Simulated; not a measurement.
Starting structure for F on the 1x1 (111) surface of fcc Ir, one in a 2x1 cell, started at the site 'bridge Ir-Ir (span 2.7 Å)'.

```
CELL_PARAMETERS angstrom
      5.47440     0.00000     0.00000
     -1.36860     2.37048     0.00000
      0.00000     0.00000    26.00000
ATOMIC_POSITIONS crystal
  Ir 0.16667 0.66667 0.37320
  Ir 0.66667 0.66667 0.37320
  Ir 0.33333 0.33333 0.45755
  Ir 0.83333 0.33333 0.45755
  Ir 0.00000 0.00000 0.54245
  Ir 0.50000 0.00000 0.54245
  Ir 0.16667 0.66667 0.62680
  Ir 0.66667 0.66667 0.62680
  F  0.16667 0.16667 0.68450
```

The numbers are results of PBE (plane waves to 420 eV, PAW), not measurements.

Model: 9-atom slab, 6.6 Å thick at the start under the adsorbate (thin: gaps and levels are the slab's own), 6x12x1 mesh, Fermi-Dirac 0.1 eV, dipole correction, 4 atoms held, the rest relaxed; held to the start's symmetry, so lower structures may exist; no spin, no spin-orbit, no U, no dispersion correction. Held atoms (counted from 1): 1, 2, 3, 4.

Which atoms move most when this structure relaxes, how far, and what energy is gained?

the energy falls by 0.95 eV. At the end it is bonded to Ir. In PBE it is, or lies within 0.03 eV of, the lowest of the starts that converged. Moves over a fifth of the largest (Å, atoms counted from 1):

```json
[
 {"atom": "F9", "Δx": "2.05", "Δy": "1.18", "Δz": "0.47"}
]
```

Path of the relaxation:

| step | E − E_final (eV) | largest force component (eV/Å) |
|---|---|---|
| 1 | 0.951 | 3.383 |
| 3 | 0.483 | 0.491 |
| 6 | 0.444 | 0.086 |
| 8 | 0.364 | 0.253 |
| 11 | 0.220 | 0.211 |
| 13 | 0.104 | 0.273 |
| 17 | 0.008 | 0.066 |
| 19 | 0.000 | 0.025 |
